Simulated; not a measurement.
Consider the following.

End structure of O on the unreconstructed (001) (indexed on the two-atom tetragonal cell) surface of TiAl (top plane Al), one in a 1x1 cell, started at the site 'hollow Al-Al-Al-Al over Ti at depth 1.9 Å':

```
CELL_PARAMETERS angstrom
      2.82550     0.00000     0.00000
      0.00000     2.82550     0.00000
      0.00000     0.00000    27.50000
ATOMIC_POSITIONS crystal
  Al 0.00000 0.00000 0.35580
  Ti 0.50000 0.50000 0.42511
  Al 0.00000 0.00000 0.49972
  Ti 0.50000 0.50000 0.57287
  Al 0.00000 0.00000 0.65117
  O  0.50000 0.50000 0.67136
```

Set-up: 6 atoms, 7.9 Å thick at the start under the adsorbate (thin: gaps and levels are the slab's own); mesh 10x10x1; 0.1 eV smearing; dipole correction on; 2 atoms held, the rest relaxed; held to the start's symmetry, so lower structures may exist; no spin, no spin-orbit, no U, no dispersion correction.

A negative energy means that adsorption releases energy.

Q: Give the change of the work function at the level PBE.

A: -0.86 eV

Q: Estimate the adsorption energy against ½ O2(g) that PBE returns for this input.

A: -3.79 eV

Q: Predict the work function of the top face from PBE.

A: 3.28 eV
